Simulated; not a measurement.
```
CELL_PARAMETERS angstrom
      0.00000     2.72409     2.72409
      2.72409     0.00000     2.72409
      2.72409     2.72409     0.00000
ATOMIC_POSITIONS crystal
  Mg 0.00000 0.00000 0.00000
  Se 0.50000 0.50000 0.50000
```

No spin polarisation.

Calculations: r2SCAN, PAW, 500 eV (without spin-orbit coupling). Settings: 10×10×10 k-points, 0.05 eV Fermi–Dirac smearing.

Predict the smallest direct gap, gap character and width of the top valence band.

The smallest direct gap comes out as 3.53 eV and the gap character is indirect, Γ → X. The width of the top valence band comes out as 2.51 eV.

Load acts through the strain it causes; cell and atoms are relaxed under it. Whether these cells are dynamically stable was not tested. The cell was made from MgSe in the rock salt structure (space group Fm-3m, No. 225) by this change: pressure 0.9 GPa.
